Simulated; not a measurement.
GaAgSe2: carrier doping

The reference is GaAgSe2 in the chalcopyrite structure (space group I-42d, No. 122; a = 5.917 Å, c = 11.103 Å).

Carriers are added at fixed cell with a uniform background; the Fermi–Dirac width is that of 300 K.

Level of theory: PBEsol, PAW, cutoff 420 eV, no spin-orbit coupling.

Notes on the quantities. Fermi level from band edge: Fermi level relative to the doped band's edge (positive inside the band; to 0.05 eV).

| variant | largest internal atomic displacement | gap between the host's bands | Fermi level from band edge |
|---|---|---|---|
| undoped | – | 0.23 eV | – |
| electrons 2.0×10^21 cm⁻³ | … | … | … |
| holes 2.0×10^21 cm⁻³ | 0.017 Å | 0.24 eV | +0.30 eV |
| holes 7.0×10^21 cm⁻³ | 0.047 Å | 0.30 eV | +0.55 eV |

What belongs in the blanks?


- electrons 2.0×10^21 cm⁻³, largest internal atomic displacement: 0.012 Å
- electrons 2.0×10^21 cm⁻³, gap between the host's bands: 0.18 eV
- electrons 2.0×10^21 cm⁻³, Fermi level from band edge: +1.40 eV

Carriers are added with a uniform compensating background; total energy and stress of such cells depend on the potential's zero and are not compared; many-body gap narrowing is missing at this level. Stability against distortions was not tested. The small gap is PBEsol's underestimate: real GaAgSe2 is a semiconductor with a much wider gap.
